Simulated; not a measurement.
Lowest of 7 computed structures of the (110) face of silicon against the chemical potentials of H and Cl, with its surface energy in J/m². Each slab's bottom is built like the top and closed by H; its share is half the symmetric H-closed slab's excess energy. Atoms count from the bulk crystal, ½ H2 and ½ Cl2 at 0 K; no zero-point or thermal terms; pairings within the small cells named, not the largest reconstructions. Small differences also carry the error of unlike k-meshes. Structures: A: Cl on 1 of 2 dangling bonds, none on a one-bond Si at depth 0.0 Å; B: Cl on every dangling bond; C: H on every dangling bond; D: Cl on a one-bond Si at depth 0.0 Å, H on the other 1 dangling bonds.

Calculation: PBE (plane waves to 420 eV, PAW).

```tsv
Δμ(H) (eV)	Δμ(Cl) = -2.6 eV	Δμ(Cl) = -2.2 eV	Δμ(Cl) = -1.9 eV	Δμ(Cl) = -1.6 eV	Δμ(Cl) = -1.3 eV
-1.6	A 1.76	A 1.46	?	?	B 0.10
-1.3	?	A 1.46	B 1.01	?	B 0.10
-1.0	C 1.65	D 1.41	B 1.01	?	B 0.10
-0.7	C 1.20	D 1.19	D 0.96	B 0.56	B 0.10
-0.4	C 0.74	C 0.74	D 0.73	D 0.50	B 0.10
```

Q: Complete the blanks.

A: 
- -1.6, Δμ(Cl) = -1.9 eV: B 1.01
- -1.6, Δμ(Cl) = -1.6 eV: B 0.56
- -1.3, Δμ(Cl) = -2.6 eV: A 1.76
- -1.3, Δμ(Cl) = -1.6 eV: B 0.56
- -1.0, Δμ(Cl) = -1.6 eV: B 0.56
